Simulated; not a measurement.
The parent structure is Ge in the diamond structure (space group Fd-3m, No. 227; a = 5.762 Å).

The other end (x = 1) is Sn in the diamond structure (space group Fd-3m, No. 227): 36.85 Å³/atom, gap zero.

Calculations: PBE (PAW; 420 eV plane waves; no SOC), earlier PAW set.

Sn replaces a fraction x of Ge; each row is one arrangement (x, atoms in the cell, starting space group or random), fully relaxed.

One change was made to it. Results:

| quantity | base | after |
|---|---|---|
| mixing energy (to 0.01 eV only: unlike meshes or grids) | – | +0.04 eV/atom |
| volume per atom | 23.92 Å³ | 28.46 Å³ |

Q: Which of these changes matches the shifts?
A. x(Sn) = 0.5, 8 atoms, R3m
B. x(Sn) = 0.375, 8 atoms, Cm
C. x(Sn) = 0.5, 8 atoms, C2/m
D. x(Sn) = 0.5, 6 atoms, P3m1

A: B, x(Sn) = 0.375, 8 atoms, Cm. For comparison, the volume per atom in the other runs: x(Sn) = 0.5, 8 atoms, R3m gives 30.22 Å³; x(Sn) = 0.5, 6 atoms, P3m1 gives 30.29 Å³; x(Sn) = 0.5, 8 atoms, C2/m gives 29.97 Å³.

Each cell is one ordered arrangement of few atoms, which overstates ordering effects compared with a random alloy. Stability against distortions was not tested. All final runs are without spin polarisation. A zero or small gap of Ge and SnGe can be the functional's error rather than a property of the material.
